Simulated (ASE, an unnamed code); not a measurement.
A thermal frame of CoSi2 (fluorite type), cell Co32Si64, begun in the crystal structure [in the CHGNet run: it stayed crystalline; mean temperature 300 K (target 300 K); density 4.91 g/cm³], from MD with the machine-learned potential CHGNet 0.3.0 in ASE at 300 K. Calculation: PBE (plane waves, PAW; the unnamed code).

```yaml
plane_wave_cutoff: 420 eV
k-points: one point, (1/4, 1/4, 1/4)
Fermi-Dirac width: 0.086 eV
spin: not polarised; no spin-orbit coupling
```

A check of the k-sampling: on the last frame of the same run a denser mesh moved the PBE forces by 0.032 eV/Å rms, the static pressure by -0.09 GPa and the free energy by 2 meV/atom. CHGNet's forces on these frames are only 0.47 times the DFT ones, so the atoms are displaced more than DFT's own dynamics would at this temperature.

```xyz
96
Lattice="10.7598 0.0000 0.0000 0.0000 10.7598 0.0000 0.0000 0.0000 10.7598" Properties=species:S:1:pos:R:3:forces:R:3 pbc="T T T"
Co    0.1137    0.0361    0.2410  -0.405  -0.699  -2.550
Si    1.3296    4.0047    4.0826  -0.179  -0.408   0.624
Si    1.3525    1.3565    4.2141  -0.358   0.030  -0.459
Co   -0.0259    2.5637    2.6667   0.059   1.593   1.264
Si    1.3209    1.4109    1.4137   1.447   0.036   0.131
Si    1.3358    4.0795    1.4513   0.544  -1.216   0.488
Co    2.7131    0.1680    2.8303   0.265  -0.357   0.900
Si    4.0626    4.0396    1.3263   0.544   0.270   1.059
Si    4.0649    1.4491    1.5366   0.279  -0.167  -0.504
Co    2.8111    2.6476    0.0439   0.026   1.072   0.608
Si    4.0964    1.4282    4.1648   0.074  -0.717   0.124
Si    4.0023    3.9841    4.0897   0.675   0.209   0.799
Co    0.0585   -0.0799    5.5456   0.423   2.420   0.921
Si    1.4565    4.2547    9.6426   0.371  -1.724  -0.931
Si    1.4886    1.3999    9.5580  -0.254  -1.285  -0.083
Co    0.2775    2.7160    8.2959  -1.690   0.057  -0.120
Si    1.5408    1.3392    6.8033  -1.109  -0.100   0.809
Si    1.4611    4.0863    6.9980   0.027  -0.258  -0.921
Co    2.6161   -0.1971    8.1229   1.756   1.072   0.583
Si    4.1119    3.9599    6.9155  -0.300   1.064  -1.500
Si    4.0634    1.3143    6.6356   0.542  -0.443   1.517
Co    2.7008    2.7131    5.4831  -0.045   0.476   0.110
Si    4.1366    1.4061    9.4073  -0.616  -1.340   0.362
Si    4.1099    3.9572    9.4091   0.101   0.655   0.893
Co    0.0584    5.2911    0.1315  -1.665   1.796   0.102
Si    1.4825    9.4367    4.2843   0.069   0.022  -0.796
Si    1.3316    6.6088    4.2217   0.098   0.444   0.023
Co    0.1918    8.1806    2.8939  -0.423  -1.055  -0.376
Si    1.4527    6.6277    1.4359  -0.362   1.001   0.545
Si    1.4639    9.5535    1.4833   0.129  -0.669   0.456
Co    2.7294    5.3405    2.9655  -0.248   0.609  -2.207
Si    4.0844    9.6257    1.6378   0.486  -1.184  -1.397
Si    4.0901    6.6881    1.3728  -0.097  -0.636   0.345
Co    2.8263    8.2042    0.2559  -0.512  -0.947  -0.802
Si    4.1621    6.7279    4.2439  -0.588  -0.140  -0.963
Si    4.0929    9.3698    4.0708  -0.130  -0.110   0.673
Co   -0.0003    5.2520    5.6441   1.051   1.327  -1.928
Si    1.3622    9.2284    9.5133   0.047   1.539   0.241
Si    1.2629    6.8172    9.5574   0.531  -0.851  -0.034
Co   -0.1043    7.9833    8.1150   0.924   0.225   0.704
Si    1.3992    6.7033    6.8619  -0.503   0.015  -0.040
Si    1.3227    9.4286    6.8252   0.086  -1.465   0.102
Co    2.7884    5.4372    8.2149  -0.725  -0.558   0.098
Si    4.1629    9.3297    6.7733  -1.234   0.457   0.289
Si    3.9758    6.8012    6.8847   1.053  -1.573  -0.324
Co    2.7713    7.9341    5.5200  -0.827   1.761  -0.916
Si    3.9776    6.6193    9.5307   1.281   1.311   1.115
Si    4.1751    9.4459    9.5626  -1.037  -0.147  -0.050
Co    5.4541    0.0453    0.1262  -0.653  -0.439   0.866
Si    6.9194    4.0305    4.1146  -0.486  -0.244   0.554
Si    6.8370    1.2460    4.1019  -0.463   0.551   0.827
Co    5.4679    2.6899    2.9580  -0.049   0.721  -1.164
Si    6.6616    1.3800    1.5397   0.905  -0.471  -0.035
Si    6.8572    4.0121    1.4238  -1.009   0.240   0.919
Co    8.1035   -0.0614    2.8541   0.125  -1.182  -0.189
Si    9.3115    3.9961    1.4074   1.655  -0.260   0.177
Si    9.4413    1.1674    1.5109  -0.725   0.786  -0.349
Co    8.0553    2.6374    0.1430  -0.347   0.006   0.153
Si    9.4244    1.3213    4.1697   1.161  -0.946  -0.908
Si    9.5254    3.9480    4.1552   0.296   0.334  -0.291
Co    5.5178   -0.1348    5.5067  -1.202   1.186  -1.502
Si    6.7291    3.9862    9.3596  -0.300  -0.018   0.831
Si    6.6871    1.3870    9.6685   0.396  -0.075  -1.272
Co    5.4459    2.6498    8.0983   0.360  -0.621  -0.565
Si    6.8581    1.3136    6.7767  -0.179   0.240   0.077
Si    6.7666    4.1432    6.7719  -0.195  -1.408  -0.748
Co    8.1400    0.0910    8.2961  -0.346   0.295  -0.494
Si    9.6571    3.8684    6.7895  -1.540   0.409   1.327
Si    9.5769    1.4757    6.8694  -0.035  -1.524   0.652
Co    8.2773    2.6038    5.4123  -1.715   0.863   1.423
Si    9.4111    1.4606    9.6191   1.192  -0.753  -0.467
Si    9.1489    4.0448    9.5521   2.489  -0.138  -0.220
Co    5.5910    5.3228    0.0681  -1.724  -0.488  -0.178
Si    6.6571    9.1997    4.0660   0.787   1.363   0.244
Si    6.8983    6.7530    4.1310  -0.763  -1.160  -0.062
Co    5.4590    7.8534    2.6977  -0.105   1.199   0.101
Si    6.8242    6.7414    1.2333   0.101  -0.384   1.557
Si    6.9122    9.2779    1.4943  -0.900   0.909  -0.356
Co    8.2775    5.2963    2.8740  -0.687   1.640  -0.636
Si    9.6391    9.3644    1.4657  -0.993   0.140   0.273
Si    9.3719    6.7990    1.4763   1.244  -0.434  -0.173
Co    8.1998    8.1224    0.0416  -0.196  -0.185  -0.367
Si    9.4498    6.8792    4.0892   0.460  -0.572   0.806
Si    9.5893    9.4689    4.3679  -1.645  -1.148  -1.769
Co    5.4461    5.3564    5.3640   0.333  -0.296   0.824
Si    6.6714    9.4812    9.4501   0.895  -0.493   0.621
Si    6.7199    6.7305    9.5424   0.438   0.256  -1.083
Co    5.3244    7.9700    8.1583   0.558   1.042   1.336
Si    6.6734    6.7848    6.8629   0.357  -0.664  -0.464
Si    6.6339    9.4643    6.9103   1.852  -0.778   0.589
Co    8.0486    5.3320    8.0873   0.093   0.128  -0.150
Si    9.4470    9.5000    7.0014  -0.559  -0.301  -1.088
Si    9.4240    6.6955    6.7390  -0.398  -0.031   0.291
Co    7.9995    8.0985    5.5696   0.939   0.629  -0.266
Si    9.3046    6.6017    9.3800   0.969   0.729   0.907
Si    9.5121    9.4833    9.5124   0.022  -0.064   0.457
```

```yaml
free energy on this k-sampling (the code's own zero, frozen cores included): -204765.6 eV
static pressure (no kinetic part): 1.38 GPa
rms_force_component: 0.845 eV/Å
largest_force: 2.67 eV/Å on atom 1
```
